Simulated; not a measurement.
Functionals compared on the (110) surface of C54 TiSi2 in its 1x1 cell (cut with top plane 2 Ti, bottom plane 2 Ti), outermost plane spacing 0.68 Å in the ideal cut (one of several cuts of this face), with 2 Ti a cell over the bulk's ratio, in the program (plane waves, PAW). The structure was relaxed with PBE; the other rows are single points on it. Cutoff 420 eV (500 eV for r2SCAN).

Set-up: 32 atoms, Si20Ti12, 10.4 Å thick at the start (thin: gaps and levels are the slab's own); mesh 8x5x1; 0.1 eV smearing; dipole correction on; all atoms relaxed; held to the start's symmetry, so lower structures may exist; no spin, no spin-orbit, no U. These notes are the PBE run's.

```
functional  work function of the top face (eV)         rough cost of the single point
----------  ----------------------------------  -------------------------------------
PBE                                       3.25                                      –
LDA                                       3.50          around 3 core-minutes (rough)
PBEsol                                    3.29            very roughly 4 core-minutes
RPBE                                         …  about 4 core-minutes (a rough figure)
r2SCAN                                    3.20  about 9 core-minutes (a rough figure)
```

Task: Fill in the missing entries.

Result: 
- RPBE, work function of the top face (eV): 3.10

The program is a code for electronic structure.
